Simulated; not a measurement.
## What uniaxial strain ε_zz = −1.50 % does to Si

Start from Si in the diamond structure (space group Fd-3m, No. 227; a = 5.470 Å). Axes: x, y, z lie along the cube axes.

Perturbation: the cell is compressed by 1.50 % along z with no lateral relaxation; the atoms relax in the strained cell.

The values are results of PBE (PAW, spin-orbit coupling left out), not measurements. Γ-centred 10×10×10 mesh, Fermi–Dirac width 0.05 eV.

```json
[
 {"quantity": "volume per atom", "base": "20.46 Å³", "changed": "20.15 Å³", "shift": "-0.31 Å³"},
 {"quantity": "space group", "base": "Fd-3m (No. 227)", "changed": "I4_1/amd (No. 141)", "shift": "–"},
 {"quantity": "shortest interatomic distance", "base": "2.369 Å", "changed": "2.357 Å", "shift": "-0.012 Å"},
 {"quantity": "energy relative to the base (free energy F)", "base": "0 meV/atom", "changed": "+2.2 meV/atom", "shift": "+2.2 meV/atom"},
 {"quantity": "pressure (mean of the normal stresses, compression positive)", "base": "0.00 GPa", "changed": "1.37 GPa", "shift": "+1.379 GPa"},
 {"quantity": "band gap", "base": "0.61 eV", "changed": "0.43 eV", "shift": "-0.186 eV"},
 {"quantity": "gap character", "base": "–", "changed": "indirect, Γ → Γ–M (87 % along)", "shift": "–"},
 {"quantity": "electron mass", "base": "0.94 mₑ along k, 0.20 mₑ across (off the special points)", "changed": "0.93 mₑ along k, 0.20 mₑ across (off the special points)", "shift": "–"},
 {"quantity": "hole mass", "base": "–", "changed": "0.17 mₑ along z, 0.26 mₑ across (at Γ)", "shift": "–"},
 {"quantity": "valence-band top at Γ (three highest levels, from the VBM)", "base": "0.00, 0.00, 0.00 eV", "changed": "0.00, -0.10, -0.10 eV", "shift": "–"},
 {"quantity": "stress (xx, yy, zz, yz, xz, xy; compression positive)", "base": "–", "changed": "(0.90, 0.90, 2.32, 0.00, 0.00, 0.00) GPa", "shift": "–"}
]
```

Final structure:

```yaml
crystal:
  lattice:
    - [0.00000, 2.73515, 2.69413]
    - [2.73515, 0.00000, 2.69413]
    - [2.73515, 2.73515, 0.00000]
  atoms:
    - { symbol: Si, position: [0.00000, 0.00000, 0.00000] }
    - { symbol: Si, position: [0.25000, 0.25000, 0.25000] }
```

Masses are band curvatures over ±0.01 Å⁻¹ around the edge. Along k means along the line from Γ to the band edge. Whether these cells are dynamically stable was not tested. Labels are those of the standard path for the cell's own space group.
